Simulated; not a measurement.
Base system: RbVF$_{3}$ in the cubic perovskite structure (space group Pm-3m, No. 221; a = 4.187 Å; ferromagnetic).

Calculations: DFT with PBEsol+U (U_eff on d states: V 3.25 eV), PAW potentials and a 420 eV plane-wave cutoff, scalar-relativistic without spin-orbit coupling.

Each order is relaxed in cell and atoms; arrows give the starting signs on the magnetic atoms.

One change was made to it. Results:

| quantity | base | after |
|---|---|---|
| magnetic state | ferromagnetic | antiferromagnetic (moments cancel) |
| energy relative to the base (σ→0) | 0 meV/atom | -6 meV/atom |
| gap character (in this cell's own zone, which can be folded) | – | indirect, X → Γ |
| band gap | 2.55 eV | 3.29 eV |
| volume per atom | 14.68 Å³ | 14.62 Å³ |

### Question
What was done to the base?
(A) ↑↓ start, q = (1/2, 1/2, 1/2), 10 atoms
(B) ↑↓ start, q = (0, 0, 1/2), 10 atoms
(C) ↑↓ start, q = (0, 1/2, 1/2), 10 atoms

### Answer
A, ↑↓ start, q = (1/2, 1/2, 1/2), 10 atoms. For comparison, the band gap in the other runs: ↑↓ start, q = (0, 0, 1/2), 10 atoms gives 2.76 eV; ↑↓ start, q = (0, 1/2, 1/2), 10 atoms gives 3.02 eV.

The magnetic state is the one reached from the starting moments; the real material's order can differ, and small cells can't hold many antiferromagnetic ones. No phonon test of stability was made. Many cubic perovskites are stable only at high temperature; tilts and polar distortions were not tested. The U values are a database's picks, fitted on other projectors than the ortho-atomic ones used here. k-point labels follow each cell's own Brillouin zone.
